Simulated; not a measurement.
## KBr: strain along the normal

KBr (rock salt, Fm-3m, 35.111 Å³/atom at rest) under an equal strain ε in the (111) plane with the normal axis free, as in a coherent film. PBEsol in a plane-wave DFT program (PAW, default set), 420 eV, 9×9×9 Γ-centred mesh, Fermi-Dirac smearing 0.05 eV; ions are relaxed within the symmetry of each cell.

Here s stands for strain and y for normal strain.

```
strain (%)  normal strain (%)
----------  -----------------
-2.50                       ?
-1.25                    1.39
-0.83                    0.94
-0.42                    0.50
0.00                     0.00
0.42                    -0.42
0.83                    -0.87
1.25                    -1.34
```

The 7 complete rows are fitted with a straight line, y against s. Means: s 0, y 0.029. About the means, the sum of products is -5.3012 and the sum of squares of s is 4.8556; the slope is their ratio. Least squares gives y = 0.029 - 1.0918·s. Residuals (row less fit): -0.004, 0.005, 0.012, -0.029, 0.010, 0.007, -0.004; standard error 0.015 (degrees of freedom: 5). Most of this scatter comes from the row at zero strain, which lies off the smooth curve of the strained runs: a small numerical offset between the cell at rest and the strained cells, not elasticity. The slope, -1.09 ± 0.01, is the elastic response of the normal axis.

**Question.** Predict the withheld y at s = -2.50 from the fit, and compare with the calculation.

**Answer.** y = 0.029 - 1.0918 × (-2.50) = 2.759%. The calculation gives 2.70%, 0.059% below the prediction (1.5 % of the range of y in the table). The row lies outside the fitted rows, so this is an extrapolation. From the scatter of the fitted rows alone, a prediction at this place has a standard error of 0.024%, so the miss is 2.5 times that.

The slope changes steadily along the series: with a term in s² added, a curve follows the strained runs closely, and only the row at zero strain stays off it. Rows are the converged runs of the series near zero and its far end; series whose fitted rows scatter by over a few per cent of the range, as at a crossing or softening among them, aren't shown in this form. Most that stay on the fit to the last digits aren't either.
